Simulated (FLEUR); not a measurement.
**Short convergence ladders for Os (P-3m1, 2 atoms in the cell)**

```xyz
2
Lattice="1.3582 -2.3524 0.0000 1.3582 2.3524 0.0000 0.0000 0.0000 4.2984" Properties=species:S:1:pos:R:3 pbc="T T T"
Os     1.3582     0.7841     1.1246
Os     1.3582    -0.7841     3.2238
```

Base method: FLEUR with PBE, all-electron FLAPW (FLEUR), scalar-relativistic valence.

Base settings: Kmax = 4.4 1/bohr; GmaxXC = 17.6 1/bohr; xcFunctional = pbe; jspins = 1; l_soc = F; mode = hist; fermiSmearingEnergy = 0.00367493 Htr; mesh (inpgen div1-3) = 6 6 4; inpgen gamma flag = true; Gmax = 17.6 1/bohr.

Core times come from one kind of shared machine, to one figure; runs under 30 s give none.

**The k-point mesh**

Moved along: kpt_gamma.

The second cell is the first with its lattice scaled by 0.98.

Only quantities that move along the ladder and can be compared are tabulated.

```csv
kpt_div,free energy less the last step's (meV/atom),energy of the compressed cell less the first (meV/atom),largest difference of a force vector from the last step's (eV/Å),core time / last (rough)
2 2 2,1185.66,240.66,0.629,–
4 4 2,-135.61,151.68,0.087,–
5 5 3,53.85,178.66,0.018,–
6 6 4,36.62,177.78,0.074,–
7 7 4,29.94,177.53,0.132,0.4
9 9 5,-11.14,170.69,0.074,0.5
13 13 7,0.00,171.90,0.000,1
```

Coarsest kpt_div that holds the energy of the compressed cell less the first within 2 meV/atom: not settled: the last two steps still differ by 1.2 meV/atom, over half the tolerance, so the ladder does not show it.

Coarsest kpt_div that holds the free energy within 5 meV/atom: not settled: the last two steps still differ by 11 meV/atom, over half the tolerance, so the ladder does not show it.

Coarsest kpt_div that holds the forces within 0.02 eV/Å: not settled: the last two steps still differ by 0.074 eV/Å, over half the tolerance, so the ladder does not show it.

Two neighbours can agree and both be off: 6 6 4 and 7 7 4 differ by 0.25 meV/atom in the energy of the compressed cell less the first, yet lie about 5.6 meV/atom from the last step.

**The k-point mesh at a smearing width of 0.05 eV**

In this ladder: fermiSmearingEnergy = 0.00183747 Htr. Moved along: kpt_gamma.

The second cell is the first with its lattice scaled by 0.98.

Only quantities that move along the ladder and can be compared are tabulated.

```csv
kpt_div,free energy less the last step's (meV/atom),energy of the compressed cell less the first (meV/atom),largest difference of a force vector from the last step's (eV/Å),core time / last (rough)
5 5 3,57.33,177.39,0.037,–
7 7 4,33.13,176.61,0.228,0.2
10 10 6,8.18,172.68,0.100,0.2
13 13 7,-2.58,170.97,0.051,0.4
18 18 10,0.00,172.15,0.000,1
```

Coarsest kpt_div that holds the free energy within 5 meV/atom: not settled: the last two steps still differ by 2.6 meV/atom, over half the tolerance, so the ladder does not show it.

Coarsest kpt_div that holds the energy of the compressed cell less the first within 2 meV/atom: not settled: the last two steps still differ by 1.2 meV/atom, over half the tolerance, so the ladder does not show it.

Coarsest kpt_div that holds the forces within 0.02 eV/Å: not settled: the last two steps still differ by 0.051 eV/Å, over half the tolerance, so the ladder does not show it.

**The mesh under tetrahedron occupations**

In this ladder: mode = tetra; fermiSmearingEnergy = 0.0001 Htr.

Only quantities that move along the ladder and can be compared are tabulated.

```tsv
kpt_div	free energy less the last step's (meV/atom)	largest difference of a force vector from the last step's (eV/Å)	core time / last (rough)
6 6 3	210.25	0.098	–
7 7 4	130.29	0.171	–
9 9 5	73.55	0.047	0.1
14 14 8	25.67	0.015	0.2
17 17 9	15.91	0.011	0.3
26 26 14	0.00	0.000	1
```

Coarsest kpt_div that holds the forces within 0.02 eV/Å: not settled: the last two steps still differ by 0.011 eV/Å, over half the tolerance, so the ladder does not show it.

Coarsest kpt_div that holds the free energy within 5 meV/atom: not settled: the last two steps still differ by 16 meV/atom, over half the tolerance, so the ladder does not show it.

On the base run: the starting cell has typed, rounded lattice constants, without a prior relaxation at this level. Its lattice was rescaled by up to half a per cent. One atom was moved a little off its site on purpose. Spin polarisation is off. Values depend on the basis (sphere radii, cutoffs, local orbitals), which need not be converged.
